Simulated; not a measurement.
```yaml
crystal:
  lattice:
    - [3.16417, 0.00000, 0.00000]
    - [1.58209, 2.74025, 0.00000]
    - [0.00000, 0.00000, 5.26219]
  atoms:
    - { symbol: Zr, position: [0.33333, 0.33333, 0.75000] }
    - { symbol: Zr, position: [0.66667, 0.66667, 0.25000] }
```

No spin polarisation.

Method: r2SCAN, without spin-orbit coupling. Γ-centred 20×20×11 mesh, Fermi–Dirac width 0.1 eV.

Task: Estimate the band gap.

Result: Zero.

Task: Estimate the mean in-plane stress (compression positive).

Result: +4.2 GPa.

Task: What is the computed space group?

Result: P6_3/mmc (No. 194).

The cells carry an imposed strain or load. Whether these cells are dynamically stable was not tested. The final runs are not spin-polarised. The cell was made from Zr in the hcp (Mg type) structure (space group P6_3/mmc, No. 194) by this change: biaxial strain −2.47 %, plane normal [001], relaxed out of plane.
